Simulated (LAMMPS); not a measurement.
Melts of Au (fcc) with 25 % of Au sites Pt cooled to 300 K at several rates.

Level of theory: classical MD, pair style eam, the elements' _u3.eam files (universal-3 set of Foiles, Baskes and Daw); code LAMMPS.

| cooling rate (K/s) | energy above the crystal | state | density | coordination number of Au by Pt | rough cost |
|---|---|---|---|---|---|
| 1e+12 | 0.060 eV/atom | partly crystallised | 19.4 g/cm³ (one sample) | 3.04 (counted to 3.70 Å) | 60 core-minutes |
| 1e+13 | 0.066 eV/atom | glass | 19.4 g/cm³ (one sample) | 3.06 (counted to 3.66 Å) | 11 core-minutes |
| 1e+14 | 0.069 eV/atom | glass | 19.3 g/cm³ (one sample) | 3.03 (counted to 3.62 Å) | 2.5 core-minutes |

Costs are rough and include melting and analysis.

Caution (row 1e+12): the cell keeps the atom count and shape of the starting crystal, which eases freezing.
